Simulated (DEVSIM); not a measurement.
Device: Ru/ZrO2/p-GaSb capacitor, at 300 K.

```csv
layer (left to right),material,thickness (nm),Na (cm⁻³)
1,ZrO2,10.0,-
2,GaSb,1700,1.3e17
```

Metal gate on the left, work function 4.7 eV. Fixed charge at the semiconductor interface 7.2e11 cm⁻² (in units of +e); no interface traps.

The device is made up for the run: typed textbook-type constants, with dimensions and the other settings drawn at random. Values at 300 K.

| parameter | ZrO2 | GaSb |
|---|---|---|
| gap (eV) | 5.7 | 0.726 |
| affinity (eV) | 2.6 | 4.06 |
| permittivity | 25 | 15.7 |
| Nc (cm⁻³) | - | 2.1e17 |
| Nv (cm⁻³) | - | 1.8e19 |

Model (solved in DEVSIM): 1D Poisson equation in equilibrium, Boltzmann statistics, complete ionisation; no quantum confinement or tunnelling. Metal contacts follow the ideal Schottky-Mott rule: no Fermi-level pinning, no interface dipoles.

The substrate doping was swept, all else fixed.

```csv
substrate doping (cm^-3),minimum of the low-frequency capacitance (μF/cm²),flat-band voltage (V)
6.5e15,0.0489,0.07
1.3e16,0.0641,0.05
2.6e16,0.0867,0.03
6.5e16,0.126,0.01
1.3e17,0.167,-0.01
2.6e17,0.222,-0.03
```

From the first row to the last the minimum of the low-frequency capacitance goes from 0.0489 to 0.222. From the first row to the last the flat-band voltage goes from 0.07 to -0.03.
